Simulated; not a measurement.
Start of a relaxation of (Ru,Re) alloy cell ReRu3 (hexagonal close-packed start), prepared with a machine-learned potential:

```
CELL_PARAMETERS angstrom
      0.00025    -4.75749    -4.36410
     -0.00100     4.75554    -4.36196
      5.49228     0.00026     4.36350
ATOMIC_POSITIONS crystal
  Ru 0.58607 0.41530 0.25075
  Ru 0.20806 0.54412 0.99697
  Ru 0.70769 0.04336 0.00505
  Ru 0.32786 0.16381 0.74807
  Ru 0.45650 0.79170 0.49776
  Re 0.95763 0.29180 0.49880
  Ru 0.08335 0.91728 0.25131
  Ru 0.83779 0.66593 0.74863
  Ru 0.54297 0.20461 0.49520
  Ru 0.16490 0.33327 0.25109
  Re 0.66673 0.83592 0.25166
  Re 0.29213 0.95721 0.99921
  Ru 0.41464 0.58641 0.75222
  Ru 0.91721 0.08039 0.74607
  Re 0.04238 0.70595 0.49987
  Ru 0.79408 0.46294 0.00733
```

These are r2SCAN (plane waves to 500 eV, PAW) values and carry that method's errors. No spin–orbit coupling; the runs are not spin-polarised. Its k-point mesh 6×6×6, Fermi–Dirac width 0.05 eV.

Held fixed: nothing of the cell; free forces relaxed under 0.03 eV/Å.

Problem. What does it relax into, and how much energy is released?

Solution. The energy falls by 0.356 eV, and the end has space group P1.

```
CELL_PARAMETERS angstrom
     -0.00086    -4.71539    -4.29545
      0.00160     4.71559    -4.29569
      5.44005     0.00131     4.29510
ATOMIC_POSITIONS crystal
  Ru 0.58396 0.41359 0.24909
  Ru 0.20659 0.54242 0.99884
  Ru 0.70766 0.04344 0.00126
  Ru 0.33494 0.16758 0.75108
  Ru 0.45945 0.79241 0.50088
  Re 0.95826 0.29227 0.50059
  Ru 0.08264 0.91550 0.24870
  Ru 0.83494 0.66480 0.75071
  Ru 0.54178 0.20721 0.49921
  Ru 0.16497 0.33409 0.24881
  Re 0.66301 0.83283 0.24939
  Re 0.29200 0.95707 0.99951
  Ru 0.41689 0.58474 0.75009
  Ru 0.91724 0.08340 0.75163
  Re 0.04382 0.71020 0.49970
  Ru 0.79187 0.45844 0.00052
```
